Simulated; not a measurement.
Adsorption energy and surface dipole of O on the 1x1 (001) surface of tetragonal WSi2 (cut with top plane Si), one in a 1x1 cell, started at the site 'bridge Si-Si (span 3.2 Å)', worked from the runs' numbers; total energies count from the potentials' own zero.

Calculation: PBE (plane waves to 420 eV, PAW).

Slab: 7 atoms with the adsorbed O, 6.4 Å thick at the start under the adsorbate (thin: gaps and levels are the slab's own); k 10x10x1, smearing 0.1 eV, dipole-corrected; 3 atoms held, the rest relaxed; held to the start's symmetry, so lower structures may exist; no spin, no spin-orbit, no U, no dispersion correction. At the end it is bonded to Si. In PBE it is, or lies within 0.03 eV of, the lowest of the starts that converged.

| quantity | value |
|---|---|
| slab with the adsorbate | -23879.196 eV |
| clean slab, same cell and mesh | -23311.755 eV |
| reference, ½ O2(g) | -564.968 eV |
| area of the cell | 10.43 Å² |
| change of the step from the bottom to the top vacuum level | 0.884 eV |

Q: What is the adsorption energy against this reference?

A: E(slab + adsorbate) − E(slab) − E(reference) = -2.47 eV, so in this state the adsorbate is more stable than in the reference, at a coverage of 9.59 a nm².

Q: What dipole does adsorption add to the slab along the outward normal (Helmholtz relation, ε₀ = 0.005526 e/(V·Å))?

A: p = −ε₀·A·ΔV = -0.051 e·Å = -0.24 D; its negative end points to the vacuum, which raises the vacuum level.
